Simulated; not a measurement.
Take GaP in the zinc blende structure (space group F-43m, No. 216; a = 5.5064 Å) as the base.

(Cell as relaxed with PBE.)

Levels (PAW, earlier PAW set): PBE (420 eV, spin-orbit coupling left out); r2SCAN (500 eV, spin-orbit coupling left out).

Each level relaxes its own structure.

```
base                      PBE    r2SCAN
-------------------  --------  --------
volume per atom      20.87 Å³  20.25 Å³
lattice parameter a   5.506 Å   5.452 Å
band gap              1.58 eV   1.85 eV
```

Now apply this change: full substitution P → C; the structure is relaxed again.

```
quantity                 PBE  r2SCAN
-------------------  -------  ------
band gap                zero       ?
lattice parameter a  4.694 Å       ?
```

Question: What does r2SCAN give?

Answer: 
- band gap, r2SCAN: zero
- lattice parameter a, r2SCAN: 4.652 Å

PBE's lattice parameter a lies 0.042 Å above r2SCAN's (0.9 %); the two agree on the band gap. Neither level is exact; r2SCAN is the comparison here, not a measurement.

No phonon test of stability was made. As relaxed here, GaC is a hypothetical phase, not in the database extracts checked. The final runs are not spin-polarised. An odd electron count without spin: GaC.
